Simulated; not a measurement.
**A computed series for Ni3N: pressure series**

Take Ni₃N (space group P6_322, No. 182; non-magnetic; a cell from a computed database, its experimental status unchecked) as the base.

```
Ni3N
1.0
    4.54592     0.00000     0.00000
   -2.27296     3.93689     0.00000
    0.00000     0.00000     4.24016
Ni N
6 2
Direct
  0.00000   0.67084   0.50000
  0.32916   0.00000   0.00000
  0.32916   0.32916   0.50000
  0.00000   0.32916   0.00000
  0.67084   0.00000   0.50000
  0.67084   0.67084   0.00000
  0.66667   0.33333   0.75000
  0.33333   0.66667   0.25000
```

Cell and atoms are relaxed at each pressure.

The values are results of Kohn–Sham DFT with the PBEsol functional, run with PAW and 420 eV plane waves, spin-orbit coupling left out, not measurements.

Notes on the quantities. enthalpy: H = E + PV relative to the base's energy.

```json
[
 {"variant": "base", "enthalpy": "–", "shortest interatomic distance": "1.857 Å", "density": "8.32 g/cm³", "c/a ratio": "0.933"},
 {"variant": "pressure −2 GPa", "enthalpy": "-0.12 eV/atom", "shortest interatomic distance": "?", "density": "?", "c/a ratio": "0.933"},
 {"variant": "pressure −1 GPa", "enthalpy": "-0.06 eV/atom", "shortest interatomic distance": "1.859 Å", "density": "8.28 g/cm³", "c/a ratio": "0.933"},
 {"variant": "pressure 0.3 GPa", "enthalpy": "+0.02 eV/atom", "shortest interatomic distance": "1.857 Å", "density": "8.33 g/cm³", "c/a ratio": "0.933"},
 {"variant": "pressure 0.7 GPa", "enthalpy": "+0.04 eV/atom", "shortest interatomic distance": "1.856 Å", "density": "8.34 g/cm³", "c/a ratio": "0.933"},
 {"variant": "pressure 1.5 GPa", "enthalpy": "+0.09 eV/atom", "shortest interatomic distance": "1.854 Å", "density": "8.37 g/cm³", "c/a ratio": "0.933"},
 {"variant": "pressure 3 GPa", "enthalpy": "+0.18 eV/atom", "shortest interatomic distance": "1.851 Å", "density": "8.42 g/cm³", "c/a ratio": "0.932"},
 {"variant": "pressure 5 GPa", "enthalpy": "+0.29 eV/atom", "shortest interatomic distance": "1.848 Å", "density": "8.49 g/cm³", "c/a ratio": "0.932"},
 {"variant": "pressure 7.5 GPa", "enthalpy": "+0.44 eV/atom", "shortest interatomic distance": "1.843 Å", "density": "8.57 g/cm³", "c/a ratio": "0.932"},
 {"variant": "pressure 10 GPa", "enthalpy": "+0.58 eV/atom", "shortest interatomic distance": "1.839 Å", "density": "8.65 g/cm³", "c/a ratio": "0.932"}
]
```

**Question.** What belongs in the blanks?

**Answer.** 
- pressure −2 GPa, shortest interatomic distance: 1.861 Å
- pressure −2 GPa, density: 8.25 g/cm³

Load acts through the strain it causes; cell and atoms are relaxed under it. No phonon test of stability was made. Competing high-pressure phases were not computed. Seeded moments were not kept for the base. The final runs are not spin-polarised.
